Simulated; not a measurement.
Cost and result by functional for the surface energy, mean of two unlike faces, of the (001) surface of TiAl3 in its 1x1 cell (cut with top plane Al + Ti, bottom plane 2 Al), outermost plane spacing 2.15 Å in the ideal cut, in the program (plane waves, PAW). Single points on the PBE structure, on one kind of machine; costs are rough ratios of the slab run's core time (references not counted) to the cheapest single point. r2SCAN's cost holds its higher cutoff (500 against 420 eV). Differences are taken against r2SCAN for comparison alone: no measured value is at hand, so the table doesn't rank accuracy.

Slab: 12 atoms, Al9Ti3, 10.8 Å thick at the start; k 10x10x1, smearing 0.1 eV, dipole-corrected; all atoms relaxed; start symmetry kept, larger cells not searched; no spin, no spin-orbit, no U. These notes are the PBE run's.

```
functional                     relative cost  surface energy, mean of two unlike faces, (J/m²)  less r2SCAN (J/m²)
-----------------------------  -------------  ------------------------------------------------  ------------------
LDA                                        1                                              1.98                0.05
PBEsol                                     1                                              1.95                0.02
RPBE                                       1                                              1.69               -0.24
r2SCAN                                     2                                              1.93                0.00
PBE (the relaxed run's value)              –                                              1.79               -0.14
```

The values span 0.29 J/m², while the single points' costs differ by a factor of roughly 2. Differences are of unrounded values.

The program is a code for electronic structure.
